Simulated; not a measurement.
# Point defect Sn on the Ga site in beta Ga2O3

Calculation: PBE, PAW (plane waves to 420 eV). Cell: 120 sites, 1×3×2 repeats of a cell of 20 atoms; final energies on a 2×2×2 shifted mesh. Site at the start: the Ga(2) site. Finite-size correction: monopole term and site-potential alignment. Dielectric constants: PBE linear response of the host. Host gap at this level: 2.01 eV. Finite-size and sampling errors can reach tenths of an eV here. PBE underestimates the host's gap, which shifts levels and can delocalise carriers. Spin–orbit coupling is left out. Each state is the lowest found from its start.

Formation energies E_f are given with the Fermi level at the valence-band maximum. Chemical conditions: O-rich (Δμ(Ga) = -4.56 eV, Δμ(Sn) = -4.88 eV, bounded by SnO2, started in Pnnm and relaxed to practically the rutile structure; only phases computed here count, gases as isolated molecules at 0 K). Reference phases: Ga: alpha gallium, Sn: beta tin.

Charges with a result: +1, 0, −1. Others weren't obtained, and one of them could lie lower, also by skipping a charge.

```csv
charge,moment (μB),point group,largest move off a lattice site (Å),image correction with alignment (eV),"E_f, O-rich (eV)"
+1,not spin-polarised,Cs,0.09,0.25,-0.55
0*,quenched,Cs,0.10,–,–
−1†,not spin-polarised,–,0.10,-0.05,–
```

* At this level the carrier isn't localised at the defect: at charge 0 electrons occupy the conduction band. Such a state is shallow or no state of the defect, and this cell gives it no level.

† Not settled in this cell, so no level is given: charge −1: carriers not clearly localised, level within 0.1 eV of a band edge or past it.

Point groups are those of the whole cell at tolerances of 0.03 and 0.1 Å ("near" where only the looser one holds); none is given for unsettled states.

Starting moments that weren't kept: charge 0 began with 1 μB and ended with 0.0.

No other site or start that was run ended lower by more than 0.1 eV.

Flagged in the runs: a doubtful potential alignment, a host whose relaxation on this sampling wasn't shown to rest.
